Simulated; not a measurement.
Take KZnF₃ in the cubic perovskite structure (space group Pm-3m, No. 221) as the base.

```
CELL_PARAMETERS angstrom
      4.12746     0.00000     0.00000
      0.00000     4.12746     0.00000
      0.00000     0.00000     4.12746
ATOMIC_POSITIONS crystal
  K  0.00000 0.00000 0.00000
  Zn 0.50000 0.50000 0.50000
  F  0.50000 0.00000 0.50000
  F  0.00000 0.50000 0.50000
  F  0.50000 0.50000 0.00000
```

Cartesian axes are those of the cell as printed.

Method: PBE (PAW; 420 eV plane waves; scalar-relativistic without spin-orbit coupling).

Strains are applied to the cell and any free atomic positions relax; under biaxial strain the out-of-plane vector relaxes too.

One change was made to it. Results:

| quantity | base | after |
|---|---|---|
| energy relative to the base (free energy F) | 0 meV/atom | +0.4 meV/atom |
| smallest direct gap | 5.22 eV | 5.28 eV |
| volume per atom | 14.06 Å³ | 13.97 Å³ |

Question: What was done to the base?
(A) biaxial strain −0.60 %, plane normal [001], relaxed out of plane
(B) biaxial strain −2.40 %, plane normal [001], relaxed out of plane
(C) biaxial strain −1.20 %, plane normal [001], relaxed out of plane
(D) biaxial strain −1.80 %, plane normal [001], relaxed out of plane
(E) biaxial strain −3.00 %, plane normal [001], relaxed out of plane

Answer: A, biaxial strain −0.60 %, plane normal [001], relaxed out of plane. For comparison, the energy relative to the base in the other runs: biaxial strain −3.00 %, plane normal [001], relaxed out of plane gives +11 meV/atom; biaxial strain −2.40 %, plane normal [001], relaxed out of plane gives +6.9 meV/atom; biaxial strain −1.80 %, plane normal [001], relaxed out of plane gives +3.8 meV/atom; biaxial strain −1.20 %, plane normal [001], relaxed out of plane gives +1.7 meV/atom.

No phonon test of stability was made. Many cubic perovskites are stable only at high temperature; tilts and polar distortions were not tested.
